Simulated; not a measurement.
We consider cubic perovskite SrVO3, described by revPBE (plane waves, PAW).

Numerical settings: plane-wave cutoff 520 eV, 14×14×14 k mesh, Fermi–Dirac smearing 0.05 eV, no spin polarisation, scalar-relativistic PAW data made under PBE.

The volume scan:

```csv
V (Å³/atom),E − E_lowest (meV/atom),P (GPa)
11.012,24.99,12.05
11.247,10.69,7.58
11.481,2.58,3.59
11.715,0.00,0.00
11.949,2.39,-3.21
12.184,9.23,-6.09
12.418,20.06,-8.67
```

Question: Estimate the bulk modulus and its pressure derivative from these points.

Answer: V0 = 11.715 Å³/atom, B0 = 170 GPa, B′ = 4.5 (fit to the energies at full precision).

Measured, for comparison: equilibrium volume per atom 11.34 Å³/atom (temperature not stated, not corrected to a static lattice; as tabulated in Marks et al. (2021), arXiv:2103.05797). Computed less measured: equilibrium volume per atom about +3 %.

Computed values are for the static lattice.

Cost on a shared machine: roughly 2.8 core-minutes.
